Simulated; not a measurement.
Consider the following.

```
ZnGeP2
1.0
   -2.83007     2.71210     5.35473
    2.83007    -2.71210     5.35473
    2.83007     2.71210    -5.35473
Zn Ge P
2 2 4
Direct
  0.74913   0.24913   0.50000
  0.00087   0.00087   0.00000
  0.25058   0.75058   0.50000
  0.49942   0.49942   0.00000
  0.12629   0.12500   0.50129
  0.62371   0.62500   0.49871
  0.37500   0.86959   0.99459
  0.87500   0.38041   0.00541
```

No spin polarisation.

The values are results of Kohn–Sham DFT with the PBEsol functional, run with PAW and 420 eV plane waves, scalar-relativistic without spin-orbit coupling, not measurements. k-mesh 9×9×9 (Γ-centred); smearing 0.05 eV (Fermi–Dirac).

Estimate the pressure (mean of the normal stresses, compression positive).

-3.23 GPa.

What is the computed space group?

I2_12_12_1 (No. 24).

The cells carry an imposed strain or load. No phonon test of stability was made. The cell was made from ZnGeP$_{2}$ in the chalcopyrite structure (space group I-42d, No. 122) by this change: uniaxial strain ε_xx = +4.35 %.
